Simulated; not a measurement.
Related cells compared by their band gap.

Cell A: SnO2 (rutile, P4₂/mnm), 6 atoms in the cell, k-point mesh 10×8×8 on the run's own vectors.
Space group P4₂/mnm (No. 136); a = b = 4.8272 Å, c = 3.2382 Å, α = β = γ = 90.00°

| atom | site | symmetry | x | y | z |
|---|---|---|---|---|---|
| Sn | 2a | m.mm | 0.0000 | 0.0000 | 0.0000 |
| O | 4f | m.2m | 0.3066 | 0.3066 | 0.0000 |

Cell B: PbO2 (rutile, P4₂/mnm), 6 atoms in the cell, k-point mesh 10×8×8 on the run's own vectors.
```cif
data_O4Pb2
_chemical_formula_sum 'Pb2 O4'
_space_group_name_H-M_alt 'P 1'
_space_group_IT_number 1
_cell_length_a 3.44431
_cell_length_b 5.08006
_cell_length_c 5.08006
_cell_angle_alpha 90.000
_cell_angle_beta 90.000
_cell_angle_gamma 90.000
loop_
_space_group_symop_operation_xyz
  'x, y, z'
loop_
_atom_site_label
_atom_site_type_symbol
_atom_site_fract_x
_atom_site_fract_y
_atom_site_fract_z
_atom_site_occupancy
Pb1 Pb 0.00000 0.00000 0.00000 1
Pb2 Pb 0.50000 0.50000 0.50000 1
O1 O 0.00000 0.30797 0.30797 1
O2 O 0.00000 0.69203 0.69203 1
O3 O 0.50000 0.19203 0.80797 1
O4 O 0.50000 0.80797 0.19203 1
```

All numbers come from an electronic-structure code, plane waves with PAW, the program's default PAW set, cutoff 420 eV, 500 eV for r2SCAN. The structures are at rest with PBE; other levels are single points on them. Neutral cells; Fermi-Dirac smearing of at most 0.05 eV in the solids, energies taken to zero width. The lattices are those relaxed with PBE, so at other levels the solids can be strained, which adds to the spread. Cells are local rest points, mostly with their start's symmetry. Spin-orbit coupling is left out. A dispersion term ran beside these levels; it doesn't touch the electrons. Gaps are highest filled to lowest empty Kohn-Sham level on the run's k-point mesh, states of defects and surfaces included; edges off the mesh make the true gap smaller, and under 0.08 eV counts as none.

Question: What does r2SCAN give for the band gap of each cell (eV)?

Answer: 
```json
[
 {"system": "A", "r2SCAN": "1.33 (direct)"},
 {"system": "B", "r2SCAN": "none"}
]
```

With r2SCAN the value of A exceeds that of B by 1.33 eV.

Question: How do the other levels compare?

Answer: 
```
system            PBE
------  -------------
A       0.68 (direct)
B                none
```

With PBE the value of A exceeds that of B by 0.68 eV.
